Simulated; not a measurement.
Consider the following.

```xyz
5
Lattice="5.5692 0.0000 0.0000 0.0000 5.5692 0.0000 0.0000 0.0000 5.5692" Properties=species:S:1:pos:R:3 pbc="T T T"
Cs     0.0000     0.0000     0.0000
Pb     2.7846     2.7846     2.7846
Br     2.7846     2.7846     0.0000
Br     0.0000     2.7846     2.7846
Br     2.7846     0.0000     2.7846
```

The numbers are results of PBEsol with spin-orbit coupling, rigid bands (plane waves, PAW), not measurements. Condition of this run: hydrostatic pressure 5 GPa (the target of the relaxation). Geometry: cell and atoms relaxed with PBEsol, then loaded as said.

Problem. What conductivity effective mass do dilute holes have at 300 K?

Solution. 0.31 mₑ.

Problem. Predict the electron conductivity mass (n e² τ/σ) at 300 K, by direction if it differs.

Solution. 0.42 mₑ.

Problem. And the band gap?

Solution. 0.58 eV at this level; semilocal functionals usually fall short of the measured gap.

Rigid bands, one relaxation time for all states, no polarons.

CsPbBr3 under load (space group Pm-3m): a high-temperature phase held by its symmetry.
